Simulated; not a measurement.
Consider CaF2 in the fluorite structure (space group Fm-3m, No. 225; a = 5.420 Å). Axes: x, y, z lie along the cube axes.

Structures relaxed with PBEsol, no SOC, earlier PAW set.

Base:

Simulated powder pattern, Cu Kα1, λ = 1.54056 Å (kinematic, ideal powder, no thermal factors, no anomalous dispersion; the 14 strongest lines at most, above 2 %, up to 2θ = 90°):

| 2θ (°) | I/Imax (%) | hkl |
|---|---|---|
| 28.50 | 84 | (111) |
| 47.40 | 100 | (220) |
| 56.24 | 31 | (311) |
| 69.28 | 13 | (400) |
| 76.55 | 11 | (331) |
| 88.24 | 24 | (422) |

It is then changed as follows: biaxial strain +0.62 %, plane normal [001], relaxed out of plane (Cartesian); in-plane vectors clamped, the third vector and the atoms free.

After the change:

Simulated powder pattern, Cu Kα1, λ = 1.54056 Å (kinematic, ideal powder, no thermal factors, no anomalous dispersion; the 14 strongest lines at most, above 2 %, up to 2θ = 90°):

```csv
2θ (°),d (Å),I/Imax (%),hkl
28.41,3.139,100,(111)
47.09,1.928,40,(220)
47.33,1.919,79,(202)
55.92,1.643,25,(311)
56.35,1.631,12,(113)
68.80,1.363,10,(400)
69.56,1.350,4.9,(004)
76.04,1.251,4.5,(331)
76.41,1.245,9.0,(313)
87.74,1.111,19,(422)
88.27,1.106,9.4,(224)
```

The indices refer to the base's conventional cell; one index is shown for lines that coincide. The space group is now I4/mmm (No. 139).

No phonon test of stability was made.
